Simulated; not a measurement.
```yaml
crystal:
  lattice:
    - [4.37775, 0.00000, 0.00000]
    - [0.00000, 4.37775, 0.00000]
    - [0.00000, 0.00000, 35.81302]
  atoms:
    - { symbol: Ga, position: [0.00000, 0.00000, 0.00079] }
    - { symbol: As, position: [0.50000, 0.00000, 0.03819] }
    - { symbol: Ga, position: [0.50000, 0.50000, 0.07555] }
    - { symbol: As, position: [0.00000, 0.50000, 0.11290] }
    - { symbol: Ga, position: [0.00000, 0.00000, 0.15030] }
    - { symbol: As, position: [0.50000, 0.00000, 0.18739] }
    - { symbol: In, position: [0.50000, 0.50000, 0.23069] }
    - { symbol: As, position: [0.00000, 0.50000, 0.27375] }
    - { symbol: In, position: [0.00000, 0.00000, 0.31684] }
    - { symbol: As, position: [0.50000, 0.00000, 0.35996] }
    - { symbol: In, position: [0.50000, 0.50000, 0.40307] }
    - { symbol: As, position: [0.00000, 0.50000, 0.44619] }
    - { symbol: In, position: [0.00000, 0.00000, 0.48931] }
    - { symbol: As, position: [0.50000, 0.00000, 0.53243] }
    - { symbol: In, position: [0.50000, 0.50000, 0.57555] }
    - { symbol: As, position: [0.00000, 0.50000, 0.61866] }
    - { symbol: In, position: [0.00000, 0.00000, 0.66178] }
    - { symbol: As, position: [0.50000, 0.00000, 0.70490] }
    - { symbol: In, position: [0.50000, 0.50000, 0.74802] }
    - { symbol: As, position: [0.00000, 0.50000, 0.79113] }
    - { symbol: In, position: [0.00000, 0.00000, 0.83425] }
    - { symbol: As, position: [0.50000, 0.00000, 0.87735] }
    - { symbol: In, position: [0.50000, 0.50000, 0.92040] }
    - { symbol: As, position: [0.00000, 0.50000, 0.96370] }
```

Level of theory: PBE (plane waves to 420 eV, PAW). Scalar-relativistic, without spin–orbit coupling; PBE gaps are too small against experiment. Its k-point mesh 7×7×1, Fermi–Dirac width 0.01 eV.

Task: This cell holds two materials in layers. Name them, and give its gap.

Result: A (001) superlattice of 3 double layers of GaAs and 9 of InAs (both in the zinc blende type), in-plane lattice that of InAs; the cell holds Ga3As12In9.
| Quantity | Result |
|---|---|
| strain of bulk GaAs held on this lattice, in plane and along the normal | +7.75 %, then -6.93 % |
| PBE gap of the superlattice over the mesh and listed points off it | 0.10 eV |
